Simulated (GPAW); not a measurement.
```
MgMnCoO4
1.0
    5.12457     0.00000     0.00000
    0.00000     2.84988     0.00000
   -0.67090     0.00000     5.56293
Mg Mn Co O
1 1 1 4
Direct
  0.50000   0.50000   0.00000
  0.50000   0.00000   0.50000
  0.00000   0.50000   0.00000
  0.79175   0.00000   0.11793
  0.20825   0.00000   0.88207
  0.33513   0.50000   0.30680
  0.66487   0.50000   0.69320
```
Moments meant for the start (each program seeds them in its own way; μB, in the order of the atoms Mg Mn Co O O O O): 0.0 4.0 3.0 0.0 0.0 0.0 0.0.

Computed with LDA (Perdew-Wang 92)+U, GPAW PAW datasets LDA (gpaw-data 1.0.1) (plane waves; GPAW).

The set-up and first iterations of a GPAW log for MgMnCoO₄ (P2/m, 7 atoms in the cell):

```
Input parameters:
  convergence: {bands: -4}
  kpts: [3 7 3]
  maxiter: 120
  mode: {ecut: 450.00000000000006,
         name: pw}
  nbands: -6
  occupations: {fixmagmom: False,
                name: fermi-dirac,
                width: 0.01}
  setups: {Co: :d,3.32,
           Mn: :d,3.9}
  spinpol: True
  symmetry: {symmorphic: False,
             tolerance: 0.0005}

species:
  Mg:
    name: Magnesium
    Z: 12.0
    valence: 10
    core: 2
    charge: 0.0
    file: Mg.LDA.gz

    # Using partial waves for Mg as LCAO basis

  Mn:
    name: Manganese
    Z: 25.0
    valence: 15
    core: 10
    charge: 0.0
    Hubbard: {U: 3.9,  # eV
              l: 2,
              scale: True}
    file: Mn.LDA.gz

    # Using partial waves for Mn as LCAO basis

  Co:
    name: Cobalt
    Z: 27.0
    valence: 9
    core: 18
    charge: 0.0
    Hubbard: {U: 3.32,  # eV
              l: 2,
              scale: True}
    file: Co.LDA.gz

   [... lines left out ...]
  old densities: 5
  Damping of long wavelength oscillations: 50

Hamiltonian:
  XC and Coulomb potentials evaluated on a 54*28*56 grid
  External potential:
    NoExternalPotential

Number of atoms: 7
Number of atomic orbitals: 46
Number of bands in calculation: 38
Number of valence electrons: 58
Bands to converge: 34

Density initialized from atomic densities
  38 bands from LCAO basis set

Atomic positions and initial magnetic moments

Positions:
   0 Mg     2.562285    1.424940    0.000000    ( 0.0000,  0.0000,  0.0000)
   1 Mn     2.226834    0.000000    2.781465    ( 0.0000,  0.0000,  4.0000)
   2 Co     0.000000    1.424940    0.000000    ( 0.0000,  0.0000,  3.0000)
   3 O      3.978259    0.000000    0.656036    ( 0.0000,  0.0000,  0.0000)
   4 O      0.475408    0.000000    4.906894    ( 0.0000,  0.0000,  0.0000)
   5 O      1.511564    1.424940    1.706707    ( 0.0000,  0.0000,  0.0000)
   6 O      2.942103    1.424940    3.856223    ( 0.0000,  0.0000,  0.0000)

Unit cell:
           periodic     x           y           z      points  spacing
  1. axis:    yes    5.124570    0.000000    0.000000    27     0.1884
  2. axis:    yes    0.000000    2.849880    0.000000    14     0.2036
  3. axis:    yes   -0.670903    0.000000    5.562930    28     0.1987

  Lengths:   5.124570   2.849880   5.603240
  Angles:   90.000000  96.876799  90.000000

Effective grid spacing dv^(1/3) = 0.1973
     iter     time        total  log10-change:  magmom
                         energy   eigst   dens
iter:   1 --:--:--   -52.681223   +0.35           +7.0058
iter:   2 --:--:--   -52.037207   -0.56  -1.02    +8.1030
iter:   3 --:--:--   -49.358517   -0.34  -1.07    +8.0249
iter:   4 --:--:--   -49.269914   -1.19  -1.36    +8.0306
iter:   5 --:--:--   -49.908958   -0.98  -1.44    +7.8544
iter:   6 --:--:--   -49.764975   -1.45  -1.47    +7.9329
iter:   7 --:--:--   -49.446793   -0.83  -1.76    +8.0028
iter:   8 --:--:--   -49.321889   -1.49  -1.79    +7.8904
iter:   9 --:--:--   -49.202983   -2.21  -2.12    +7.9705
iter:  10 --:--:--   -49.177353   -2.37  -2.40    +7.9595
iter:  11 --:--:--   -49.181069c  -2.80  -2.46    +8.0496
iter:  12 --:--:--   -49.201089c  -3.10  -2.75    +8.0961
iter:  13 --:--:--   -49.230626   -3.21  -2.69    +8.0324
iter:  14 --:--:--   -49.207611   -3.85  -2.35    +8.1040
iter:  15 --:--:--   -49.218564c  -4.15  -2.59    +8.0442
iter:  16 --:--:--   -49.226986c  -3.35  -2.48    +7.9347
iter:  17 --:--:--   -49.208528c  -2.83  -2.31    +8.0018
iter:  18 --:--:--   -49.207157c  -3.50  -2.70    +7.9716
iter:  19 --:--:--   -49.207346c  -3.94  -2.65    +7.9665
```

**Question.** Will this run converge, and how will it end?

**Answer.** The run converged in 86 iterations. Its thresholds were met, but the 450 eV cutoff is too low here: energy, pressure, forces and gap are not converged with the basis, and the large negative pressure is mostly an artefact of it. It ends on: free energy E − TS (from the program's reference atoms) -49.2289 eV; top of the valence band (on the code's own zero) 3.96 eV; gap on the k-point mesh 0.21 eV; pressure -39.56 GPa; largest force (vector length) 0.649 eV/Å; size of the cell's spin moment 8.00 μB; site moments (μB, in the program's spheres or projections) Mg 0.01, Mn 3.82, Co 3.05, O 0.23, O 0.23, O 0.04, O 0.04. The log goes on:

```
   [... 44 lines left out ...]
iter:  64 --:--:--   -49.228610c  -5.67  -3.93    +8.0000
iter:  65 --:--:--   -49.228590c  -5.66  -3.92    +8.0000
iter:  66 --:--:--   -49.228705c  -5.81  -3.74    +8.0000
iter:  67 --:--:--   -49.228742c  -5.62  -3.91    +8.0000
iter:  68 --:--:--   -49.228735c  -6.73  -4.09c   +8.0000
iter:  69 --:--:--   -49.228699c  -5.98  -4.09c   +8.0000
iter:  70 --:--:--   -49.228793c  -5.50  -4.02c   +8.0000
iter:  71 --:--:--   -49.228797c  -6.51  -4.25c   +8.0000
iter:  72 --:--:--   -49.228823c  -6.61  -4.36c   +8.0000
   [... 9 lines left out ...]
iter:  82 --:--:--   -49.228910c  -6.72  -4.53c   +8.0000
iter:  83 --:--:--   -49.228907c  -7.12  -4.48c   +8.0000
iter:  84 --:--:--   -49.228890c  -6.73  -4.45c   +8.0000
iter:  85 --:--:--   -49.228897c  -7.36  -4.28c   +8.0000
iter:  86 --:--:--   -49.228898c  -7.59c -4.38c   +8.0000
Converged after 86 iterations.

Dipole moment: (0.000002, -0.000000, 0.000000) |e|*Ang

Total magnetic moment: (0.000000, 0.000000, 7.999997)
Local magnetic moments:
   0 Mg ( 0.000000,  0.000000,  0.012245)
   1 Mn ( 0.000000,  0.000000,  3.818617)
   2 Co ( 0.000000,  0.000000,  3.051126)
   3 O  ( 0.000000,  0.000000,  0.227670)
   4 O  ( 0.000000,  0.000000,  0.227670)
   5 O  ( 0.000000,  0.000000,  0.042322)
   6 O  ( 0.000000,  0.000000,  0.042322)

Energy contributions relative to reference atoms: (reference = -82832.600968)

Kinetic:        +34.713472
Potential:      -27.438954
External:        +0.000000
XC:             -56.433065
Entropy (-ST):   -0.000000
Local:           -0.070351
SIC:             +0.000000
--------------------------
Free energy:    -49.228898
Extrapolated:   -49.228898

Spin contamination: 0.055814 electrons
Showing only first 2 kpts
                      Up                     Down
   [... lines left out ...]
Fermi level: 4.06110
Gap: 0.208 eV
Direct gap: 0.222 eV
   [... lines left out ...]

Forces in eV/Ang:
  0 Mg    0.00000    0.00000    0.00000
  1 Mn    0.00000    0.00000    0.00000
  2 Co    0.00000    0.00000    0.00000
  3 O    -0.62091    0.00000   -0.18833
  4 O     0.62091    0.00000    0.18833
  5 O     0.08710    0.00000    0.09712
  6 O    -0.08710    0.00000   -0.09712

Stress tensor:
     0.240396     0.000000     0.030679
     0.000000     0.239611     0.000000
     0.030679     0.000000     0.260664
Stress (GPa, Voigt): [38.5156 38.3899 41.7629  0.      4.9154  0.    ]
```

For comparison: a first run was changed to give this one (ecut: 900 eV → 450 eV), and from it to this one the free energy rises by 609 meV/atom, the largest force goes from 0.512 to 0.649 eV/Å, the gap on the mesh goes from 0.791 to 0.208 eV and the size of the net moment goes from 0.86 to 1.14 μB/atom. The two runs end in different spin states (Co 1.93 μB at 900 eV, 3.05 μB at 450 eV), so these differences mix the effect of the cutoff with that of the state. The pressure is -9.84 GPa at 900 eV.

The starting cell comes from a database of computed structures (which also holds hypothetical and non-ambient phases and stackings), without a prior relaxation at this level. The magnetic order is the one reached from the typed start; others were not searched systematically. With U or open f shells several self-consistent states can exist.

The run was DFT LDA (Perdew-Wang 92)+U, plane waves, GPAW PAW datasets LDA (gpaw-data 1.0.1). Main settings of its input:

| key | value |
|---|---|
| spinpol | true |
| mode | pw |
| ecut | 450 eV |
| xc | LDA |
| setups | {Mn: :d,3.9, Co: :d,3.32} |
| kpts | 3 7 3 |
| mesh shift (steps) | 0 0 0 |
| occupations.name | fermi-dirac |
| occupations.width | 0.01 eV |
| nbands | -6 |
| convergence.bands | -4 |
| symmetry.symmorphic | false |
